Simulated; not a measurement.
**PtSe2: response to strain**

The reference is PtSe2 in the CdI2 type structure (space group P-3m1, No. 164; layered, stacked along the Cartesian z axis; relaxed with 0.1 eV smearing).

```yaml
crystal:
  lattice:
    - [3.73518, 0.00000, 0.00000]
    - [-1.86759, 3.23476, 0.00000]
    - [0.00000, 0.00000, 5.20727]
  atoms:
    - { symbol: Pt, position: [0.00000, 0.00000, 0.00000] }
    - { symbol: Se, position: [0.66667, 0.33333, 0.24886] }
    - { symbol: Se, position: [0.33333, 0.66667, 0.75114] }
```

Cartesian axes are those of the cell as printed.

Strains are applied to the cell and any free atomic positions relax; under biaxial strain the out-of-plane vector relaxes too.

All numbers come from r2SCAN+rVV10/PAW, no SOC.

```json
[
 {"biaxial strain, plane normal [001], relaxed out of plane (%)": "0", "out-of-plane strain (%)": "0.00"},
 {"biaxial strain, plane normal [001], relaxed out of plane (%)": "0.55", "out-of-plane strain (%)": "-1.31"},
 {"biaxial strain, plane normal [001], relaxed out of plane (%)": "1.31", "out-of-plane strain (%)": "?"},
 {"biaxial strain, plane normal [001], relaxed out of plane (%)": "2.21", "out-of-plane strain (%)": "-4.54"},
 {"biaxial strain, plane normal [001], relaxed out of plane (%)": "2.29", "out-of-plane strain (%)": "-4.68"}
]
```

Problem. Fit ε⊥ = −νε + γε² (strains in %) to the rows shown and predict the withheld row.

Solution. Least squares on the printed values gives ν = 2.49 (the biaxial Poisson response) and γ = 0.195 (largest residual 0.01 %); this predicts -2.92 %, and the run gives -2.89 %, 0.03 higher.

Stability against distortions was not tested. All final runs are without spin polarisation. The layer spacing is soft and sensitive to smearing and k-mesh: the unstrained cell is 5.207 Å high here (0.1 eV Fermi-Dirac, 18×18×11 mesh), but 5.256 Å at 0.05 eV on a 14×14×9 mesh. The fitted ν and γ therefore belong to these settings and are no converged material constants.
